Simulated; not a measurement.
We consider ZnSnP2 (I-42d, No. 122, 8 atoms in the cell; start mp-4175), described by dielectric-dependent PBEsol hybrid (plane waves, PAW).

Numerical settings: plane-wave cutoff 460 eV, 6×6×6 k mesh, Fermi–Dirac smearing 0.01 eV, scalar-relativistic PAW data made under PBE.

Cell (relaxed with PBEsol):

```
CELL_PARAMETERS angstrom
     -2.81073     2.81073     5.64135
      2.81073    -2.81073     5.64135
      2.81073     2.81073    -5.64135
ATOMIC_POSITIONS crystal
  Zn 0.75000 0.25000 0.50000
  Zn 0.00000 0.00000 0.00000
  Sn 0.25000 0.75000 0.50000
  Sn 0.50000 0.50000 0.00000
  P  0.37500 0.35046 0.47546
  P  0.64954 0.12500 0.02454
  P  0.87500 0.89954 0.52454
  P  0.10046 0.62500 0.97546
```

Predict the band gap.


band gap: 1.21 eV (on the SCF k mesh)

Note: cell and atoms aren't relaxed at this level (largest force component 0.12 eV/Å, pressure -0.3 GPa).

Spin–orbit coupling is not included.

Static lattice: no zero-point or thermal effects.

The result took about 30 core-minutes (a rough figure).

A start named mp-… is a Materials Project structure, which need not be a measured phase.
